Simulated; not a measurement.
This concerns the energy of the reaction as written. Reaction: 2 cell B → cell A + Al (fcc). A negative value means that the right-hand side lies lower.

Cell A: cell B doubled along a, with a vacancy next to one of its grain boundaries, composition Al75, 2.61 g/cm³, with a, b and their angle held at those of Al (fcc, Fm-3m); spin state with PBE: run without spin, k-point mesh 5×6×2.
```
CELL_PARAMETERS angstrom
      8.08222     0.00000     0.00000
      0.00000     6.38955    -0.00666
      0.00000    -0.02650    24.95123
ATOMIC_POSITIONS crystal
  Al 0.00000 0.40455 0.06497
  Al 0.00000 0.60480 0.21334
  Al 0.24962 0.67854 0.01141
  Al 0.25014 0.10016 0.08439
  Al 0.24974 0.90221 0.18663
  Al 0.25038 0.30472 0.23942
  Al 0.25000 0.50498 0.13574
  Al 0.00000 0.00707 0.01288
  Al 0.00000 0.79897 0.10882
  Al 0.00000 0.19944 0.16376
  Al 0.00000 0.40921 0.31699
  Al 0.24837 0.70724 0.29125
  Al 0.24773 0.11152 0.34294
  Al 0.24917 0.90477 0.44321
  Al 0.25287 0.31466 0.50973
  Al 0.23907 0.50849 0.39659
  Al 0.00000 0.00486 0.26620
  Al 0.00000 0.81127 0.37097
  Al 0.00000 0.22598 0.42406
  Al 0.00000 0.58340 0.54648
  Al 0.00000 0.39454 0.70920
  Al 0.24842 0.89291 0.58082
  Al 0.24910 0.09639 0.68246
  Al 0.24934 0.69553 0.73460
  Al 0.24280 0.49180 0.62925
  Al 0.00000 0.98548 0.51176
  Al 0.00000 0.19967 0.60417
  Al 0.00000 0.79315 0.65607
  Al 0.00000 0.59547 0.81231
  Al 0.00000 0.39863 0.96071
  Al 0.25061 0.29516 0.78631
  Al 0.24968 0.89421 0.83890
  Al 0.24970 0.09428 0.94118
  Al 0.24986 0.49837 0.89021
  Al 0.00000 0.99350 0.75998
  Al 0.00000 0.19186 0.86204
  Al 0.00000 0.79318 0.91711
  Al 0.50000 0.40674 0.06482
  Al 0.50000 0.60484 0.21370
  Al 0.75038 0.67854 0.01141
  Al 0.74986 0.10016 0.08439
  Al 0.75026 0.90221 0.18663
  Al 0.74962 0.30472 0.23942
  Al 0.75000 0.50498 0.13574
  Al 0.50000 0.00744 0.01308
  Al 0.50000 0.79945 0.10938
  Al 0.50000 0.20064 0.16312
  Al 0.50000 0.40885 0.31799
  Al 0.50000 0.60274 0.46091
  Al 0.75163 0.70724 0.29125
  Al 0.75227 0.11152 0.34294
  Al 0.75083 0.90477 0.44321
  Al 0.74713 0.31466 0.50973
  Al 0.76093 0.50849 0.39659
  Al 0.50000 0.00833 0.26455
  Al 0.50000 0.81170 0.36417
  Al 0.50000 0.20731 0.41857
  Al 0.50000 0.59042 0.56373
  Al 0.50000 0.39614 0.70861
  Al 0.75158 0.89291 0.58082
  Al 0.75090 0.09639 0.68246
  Al 0.75066 0.69553 0.73460
  Al 0.75720 0.49180 0.62925
  Al 0.50000 0.99253 0.51281
  Al 0.50000 0.19808 0.60707
  Al 0.50000 0.79864 0.66017
  Al 0.50000 0.59618 0.81227
  Al 0.50000 0.40021 0.96075
  Al 0.74939 0.29516 0.78631
  Al 0.75032 0.89421 0.83890
  Al 0.75030 0.09428 0.94118
  Al 0.75014 0.49837 0.89021
  Al 0.50000 0.99631 0.76109
  Al 0.50000 0.19280 0.86250
  Al 0.50000 0.79370 0.91703
```

Cell B: a periodic bicrystal of fcc Al with two symmetric tilt grain boundaries, composition Al38, 2.63 g/cm³, with a, b and their angle held at those of Al (fcc, Fm-3m); spin state with PBE: run without spin, k-point mesh 9×6×2.
```
CELL_PARAMETERS angstrom
      4.04111     0.00000     0.00000
      0.00000     6.38956     0.00067
      0.00000     0.00273    25.08489
ATOMIC_POSITIONS crystal
  Al 0.00000 0.40131 0.06403
  Al 0.00000 0.59950 0.21125
  Al 0.50000 0.67645 0.01228
  Al 0.50000 0.09509 0.08320
  Al 0.50000 0.89729 0.18472
  Al 0.50000 0.29958 0.23703
  Al 0.50000 0.50102 0.13391
  Al 0.00000 0.00443 0.01251
  Al 0.00000 0.79474 0.10742
  Al 0.00000 0.19525 0.16155
  Al 0.00000 0.40050 0.31374
  Al 0.00000 0.59869 0.46096
  Al 0.50000 0.70042 0.28795
  Al 0.50000 0.10271 0.34026
  Al 0.50000 0.90491 0.44179
  Al 0.50000 0.32355 0.51271
  Al 0.50000 0.49898 0.39108
  Al 0.00000 0.00000 0.26249
  Al 0.00000 0.80475 0.36343
  Al 0.00000 0.20526 0.41757
  Al 0.00000 0.59935 0.56405
  Al 0.00000 0.40058 0.71124
  Al 0.50000 0.90534 0.58320
  Al 0.50000 0.10288 0.68474
  Al 0.50000 0.70045 0.73703
  Al 0.50000 0.49927 0.63391
  Al 0.00000 0.99557 0.51247
  Al 0.00000 0.20560 0.60738
  Al 0.00000 0.80501 0.66157
  Al 0.00000 0.59942 0.81374
  Al 0.00000 0.40065 0.96093
  Al 0.50000 0.29955 0.78795
  Al 0.50000 0.89712 0.84025
  Al 0.50000 0.09466 0.94178
  Al 0.50000 0.50073 0.89107
  Al 0.00000 0.00000 0.76249
  Al 0.00000 0.19499 0.86341
  Al 0.00000 0.79440 0.91760
```

Reference: Al (fcc, Fm-3m), 1 atom in the cell, the relaxed perfect crystal repeated, atoms not moved again, k-point mesh 9×6×57 on the run's own vectors.

All numbers come from an electronic-structure code, plane waves with PAW, the program's default PAW set, cutoff 420 eV, 500 eV for r2SCAN. The structures are at rest with PBE, within the held lattices; other levels are single points on them. Neutral cells; Fermi-Dirac smearing of at most 0.10 eV in the solids, energies taken to zero width. The lattices are those relaxed with PBE or held as stated, so at other levels the solids can be strained, which adds to the spread. Larger cells are relaxed from a start prepared with the learned potential CHGNet, on a coarser mesh till forces fall under 0.03 eV/Å, which some starts already meet. A dispersion term (D3(BJ), or D4 for r2SCAN) was computed beside these levels and is taken off wherever the name lacks it. The PAW files were made for PBE and serve at the other functionals too. Space groups of crystals are read within 0.01 Å. Nuclei at rest; no vibrational terms. No structure search was made; lower ones may exist. Values are for these cell sizes. The cells' k-point meshes differ in density, so the last digit is unsettled. Cell A has symmetry Pm within 0.02 Å and got no random move, so less symmetric positions, which may lie lower, weren't tried. Cell B has symmetry Pmma within 0.02 Å and got no random move, so less symmetric positions, which may lie lower, weren't tried.

**Question.** What is the computed value (PBE)?

**Answer.** 0.52 eV, for 2 cell B → cell A + Al (fcc).

**Question.** How does the value move with the functional?

**Answer.** 
```json
[
 {"Functional": "r2SCAN", "value (eV)": "0.62", "less PBE": "0.10"}
]
```

The levels shown span only 0.10 eV, too little to tell them apart.
